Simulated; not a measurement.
Consider AlAs in the zinc blende structure (space group F-43m, No. 216).

```xyz
2
Lattice="0.0000 2.8390 2.8390 2.8390 0.0000 2.8390 2.8390 2.8390 0.0000" Properties=species:S:1:pos:R:3 pbc="T T T"
As     4.2585     4.2585     4.2585
Al     0.0000     0.0000     0.0000
```

Cartesian axes are those of the cell as printed.

Level of theory: r2SCAN (PAW; 500 eV plane waves; without spin-orbit coupling).

For the base:

The electron mass comes out as 0.82 mₑ along k, 0.24 mₑ across (at X) and the shortest interatomic distance comes out as 2.459 Å.

One thing is altered: biaxial strain +2.42 %, plane normal [110], relaxed out of plane (Cartesian); in-plane vectors clamped, the third vector and the atoms free.

### Question
What does the calculation give for the electron mass after the change?

### Answer
The electron mass changes from 0.82 mₑ along k, 0.24 mₑ across (at X) to 0.87 mₑ along k, 0.25 mₑ across (at T).

### Question
Estimate the effect on the shortest interatomic distance.

### Answer
The shortest interatomic distance rises by 0.015 Å to 2.474 Å.

### Question
What does the calculation give for the energy relative to the base after the change?

### Answer
The energy increases by 13 meV/atom.

### Question
What happens to the out-of-plane strain?

### Answer
The out-of-plane strain amounts to -1.24 %.

A biaxial case was relaxed in a doubled cell and then solved in the primitive one. The levels and masses belong to the bands next to the band gap. Effective masses come from finite differences of ±0.01 Å⁻¹. Along k means along the line from Γ to the band edge. No phonon test of stability was made.
